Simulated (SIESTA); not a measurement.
SIESTA run on HfS3 (P2_1/m, 8 atoms in the cell): self-consistent single point

Method of the run: LDA PW92, numerical atomic orbitals TZP, PseudoDojo LDA standard norm-conserving potentials (rewritten from UPF to PSML) run with SIESTA.

Input:

```
# files in the folder: Hf.psml S.psml (PseudoDojo LDA standard)
SystemName  HfS3
SystemLabel siesta

NumberOfAtoms                8
NumberOfSpecies              2
%block ChemicalSpeciesLabel
  1 72 Hf
  2 16 S
%endblock ChemicalSpeciesLabel
LatticeConstant              5.113987 Ang
%block LatticeVectors
     1.000000000    0.000000000    0.000000000
     0.000000000    0.700988094    0.000000000
    -0.234881317    0.000000000    1.770440363
%endblock LatticeVectors
AtomicCoordinatesFormat      ScaledCartesian
%block AtomicCoordinatesAndAtomicSpecies
     0.132587706    0.525741071    1.153194035  1
     0.632530978    0.175247024    0.617246328  1
     0.833878847    0.525741071    0.315457064  2
    -0.068760164    0.175247024    1.454983299  2
     0.132449682    0.175247024    0.793334327  2
     0.632669001    0.525741071    0.977106036  2
     0.334099302    0.175247024    1.455213456  2
     0.431019382    0.525741071    0.315226907  2
%endblock AtomicCoordinatesAndAtomicSpecies

XC.functional                LDA
XC.authors                   PW92
PAO.BasisSize                TZP
PAO.EnergyShift              0.01 Ry
MeshCutoff                   400 Ry
%block kgrid.MonkhorstPack
    4   0   0  0.0
    0   5   0  0.0
    0   0   2  0.0
%endblock kgrid.MonkhorstPack
OccupationFunction           FD
ElectronicTemperature        10 K

MaxSCFIterations             150
SCF.Mixer.Method             Pulay
SCF.Mixer.Weight             0.2
SCF.Mixer.History            6
SCF.DM.Tolerance             1.0E-05
Diag.ParallelOverK           true
WriteForces                  true
```

Log, with long lists cut:

```
reinit: Reading from file input.fdf

reinit: System Name: HfS3
reinit: System Label: siesta

coor:   Atomic-coordinates input format  =     Cartesian coordinates
coor:                                          (in units of alat)

siesta: Atomic coordinates (Bohr) and species
siesta:      1.28133   5.08078  11.14451  1        1
siesta:      6.11280   1.69359   5.96509  1        2
siesta:      8.05863   5.08078   3.04859  2        3
siesta:     -0.66450   1.69359  14.06101  2        4
siesta:      1.28000   1.69359   7.66681  2        5
siesta:      6.11414   5.08078   9.44279  2        6
siesta:      3.22875   1.69359  14.06323  2        7
siesta:      4.16539   5.08078   3.04636  2        8

siesta: System type = bulk

initatomlists: Number of atoms, orbitals, and projectors:      8   152   172

siesta: ******************** Simulation parameters ****************************
redata: Spin configuration                          = none
redata: Time-Reversal Symmetry                      = T
redata: Number of Atomic Species                    =        2
redata: Mesh Cutoff                                 =   400.0000 Ry
redata: Net charge of the system                    =     0.0000 |e|
redata: Min. number of SCF Iter                     =        0
redata: Max. number of SCF Iter                     =      150
redata: SCF convergence failure will abort job
redata: SCF mix quantity                            = Hamiltonian
redata: Mix DM or H after convergence               =   F
redata: Recompute H after scf cycle                 =   F
redata: Mix DM in first SCF step                    =   T
redata: No kicks to SCF
redata: DM Mixing Weight for Kicks                  =     0.5000
redata: Require Harris convergence for SCF          =   F
redata: Harris energy tolerance for SCF             =     0.000100 eV
redata: Require DM convergence for SCF              =   T
   [... lines left out ...]
diag: Parallel distribution                         =     1 x     1
diag: Used triangular part                          = Lower
diag: Absolute tolerance                            =  0.100E-15
diag: Orthogonalization factor                      =  0.100E-05
diag: Memory factor                                 =  1.0000

superc: Internal auxiliary supercell:     3 x     5 x     3  =      45
superc: Number of atoms, orbitals, and projectors:    360   6840   7740

                        Single-point calculation

superc: Internal auxiliary supercell:     3 x     5 x     3  =      45
superc: Number of atoms, orbitals, and projectors:    360   6840   7740

outcell: Unit cell vectors (Ang):
        5.113987    0.000000    0.000000
        0.000000    3.584844    0.000000
       -1.201180    0.000000    9.054009

outcell: Cell vector modules (Ang)   :    5.113987    3.584844    9.133341
outcell: Cell angles (23,13,12) (deg):     90.0000     97.5572     90.0000
outcell: Cell volume (Ang**3)        :    165.9857
new_DM -- step:     1
Initializing Density Matrix...

Attempting to read DM from file... Failed...
DM filled with atomic data:

InitMesh: MESH = 64 x 48 x 120 = 368640
InitMesh: Mesh cutoff (required, used) =   400.000   440.474 Ry

stepf: Fermi-Dirac step function
        iscf     Eharris(eV)        E_KS(eV)     FreeEng(eV)     dDmax    Ef(eV) dHmax(eV)
   scf:    1    -4868.970389    -4878.418627    -4878.418627  1.574824 -4.809580 10.772746
   scf:    2    -4885.842030    -4883.130668    -4883.130668  0.142176 -4.767581  4.235125
   scf:    3    -4884.643651    -4884.029420    -4884.029420  0.062222 -3.883658  1.903774
   scf:    4    -4884.276839    -4884.191356    -4884.191356  0.044639 -4.331781  0.548731
   scf:    5    -4884.244967    -4884.224391    -4884.224391  0.019194 -4.608569  0.164959
   scf:    6    -4884.218839    -4884.224122    -4884.224122  0.007874 -4.700808  0.142170
   [... 2 lines left out ...]
   scf:    9    -4884.227027    -4884.226911    -4884.226911  0.001173 -4.678122  0.002829
   scf:   10    -4884.226915    -4884.226914    -4884.226914  0.000212 -4.678107  0.000756
   scf:   11    -4884.226914    -4884.226914    -4884.226914  0.000105 -4.678423  0.000167
   scf:   12    -4884.226914    -4884.226914    -4884.226914  0.000031 -4.678411  0.000069
   scf:   13    -4884.226914    -4884.226914    -4884.226914  0.000007 -4.678411  0.000044
SCF Convergence by DM+H criterion
max |DM_out - DM_in|         :     0.0000072870
max |H_out - H_in|      (eV) :     0.0000435029
SCF cycle converged after 13 iterations

Using DM_out to compute the final energy and forces

siesta: E_KS(eV) =            -4884.2269

siesta: E_KS - E_eggbox =     -4884.2269

siesta: Atomic forces (eV/Ang):
     1   -0.002177   -0.000000   -0.120364
     2    0.002177    0.000000    0.120364
     3    0.848325   -0.000000    0.066540
     4   -0.848325   -0.000000   -0.066540
     5    0.005077    0.000000   -0.045624
     6   -0.005077   -0.000000    0.045624
     7    0.840081    0.000000   -0.092380
     8   -0.840081   -0.000000    0.092379
   Tot    0.000000   -0.000000   -0.000000
   Max    0.848325
   Res    0.348204    sqrt( Sum f_i^2 / 3N )
   Max    0.848325    constrained

Stress tensor Voigt[x,y,z,yz,xz,xy] (kbar):       25.85       45.30       45.50        0.00       -0.38       -0.00
(Free)E + p*V (eV/cell)    -4888.2553
Target enthalpy (eV/cell)    -4884.2269

siesta: Program's energy decomposition (eV):
siesta: Ebs     =     -1145.851304
siesta: Eions   =      7104.092208
siesta: Ena     =      1634.282072
siesta: Ekin    =      1420.480327
siesta: Enl     =       392.291459
siesta: Eso     =         0.000000
siesta: Edftu   =         0.000000
siesta: DEna    =        58.628919
siesta: DUscf   =         2.516699
siesta: DUext   =         0.000000
siesta: Ex      =     -1152.698394
siesta: Ec      =      -135.635787
siesta: Exc     =     -1288.334181
siesta: Eharris =     -4884.226914
siesta: Etot    =     -4884.226914
siesta: FreeEng =     -4884.226914

siesta: Atomic forces (eV/Ang):
siesta:      1   -0.002177   -0.000000   -0.120364
siesta:      2    0.002177    0.000000    0.120364
siesta:      3    0.848325   -0.000000    0.066540
siesta:      4   -0.848325   -0.000000   -0.066540
siesta:      5    0.005077    0.000000   -0.045624
siesta:      6   -0.005077   -0.000000    0.045624
siesta:      7    0.840081    0.000000   -0.092380
siesta:      8   -0.840081   -0.000000    0.092379
siesta: ----------------------------------------
siesta:    Tot    0.000000   -0.000000   -0.000000

siesta: Stress tensor (static) (eV/Ang**3):
siesta:     0.016137   -0.000000   -0.000240
siesta:    -0.000000    0.028273    0.000000
siesta:    -0.000240    0.000000    0.028399

siesta: Cell volume =        165.985749 Ang**3

siesta: Pressure (static):
siesta:                Solid            Molecule  Units
siesta:          -0.00026433         -0.00031417  Ry/Bohr**3
siesta:          -0.02426948         -0.02884575  eV/Ang**3
siesta:         -38.88399799        -46.21599392  kBar
```

The run converged in 13 iterations.

The starting cell comes from a database of computed structures (which also holds hypothetical and non-ambient phases and stackings), without a prior relaxation at this level. Its lattice was rescaled by a random factor within 2.5 % of one. Values carry the incompleteness of an atom-centred basis. With a pressure of about -4 GPa the cell is away from its equilibrium volume at this level.

Cost on one core of a shared machine: roughly 40 s.
